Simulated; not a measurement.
## PBE-D3(BJ) against PBEsol-D3(BJ): CdI2, uniaxial stress, 1 GPa compression along x

Start from CdI2 in the CdI2 type structure (space group P-3m1, No. 164; a = 4.242 Å, c = 6.825 Å; layered, stacked along the Cartesian z axis). Axes: x lies along a and z along c of the hexagonal cell.

(Cell as relaxed with PBE-D3(BJ).)

Levels (PAW, earlier PAW set): PBE-D3(BJ) (420 eV, scalar-relativistic without spin-orbit coupling); PBEsol-D3(BJ) (420 eV, scalar-relativistic without spin-orbit coupling).

Each level relaxes its own structure.

```tsv
base	PBE-D3(BJ)	PBEsol-D3(BJ)
volume per atom	35.46 Å³	32.62 Å³
lattice parameter a	4.242 Å	4.153 Å
band gap	2.30 eV	2.17 eV
```

The change: uniaxial stress, 1 GPa compression along x, with the cell and atoms free to relax against it.

| quantity | PBE-D3(BJ) | PBEsol-D3(BJ) |
|---|---|---|
| band gap | 2.14 eV | 2.03 eV |
| strain response (xx, yy, zz) | (−2.60, +0.81, +0.68) % | (−2.37, +0.70, +0.67) % |
| smallest direct gap | 2.55 eV | 2.64 eV |
| energy relative to the base (free energy F) | +2.8 meV/atom | +2.4 meV/atom |
| shortest interatomic distance | 2.978 Å | 2.931 Å |

PBE-D3(BJ)'s band gap lies 0.11 eV above PBEsol-D3(BJ)'s; PBE-D3(BJ)'s smallest direct gap lies 0.09 eV below PBEsol-D3(BJ)'s; PBE-D3(BJ)'s energy relative to the base lies 0.4 meV/atom above PBEsol-D3(BJ)'s; PBE-D3(BJ)'s shortest interatomic distance lies 0.0475 Å above PBEsol-D3(BJ)'s (1.6 %). Neither level is exact; PBEsol-D3(BJ) is the comparison here, not a measurement.

Spin-orbit coupling, missing from the scalar runs, can matter with I. Stability under load was not tested beyond the relaxation.
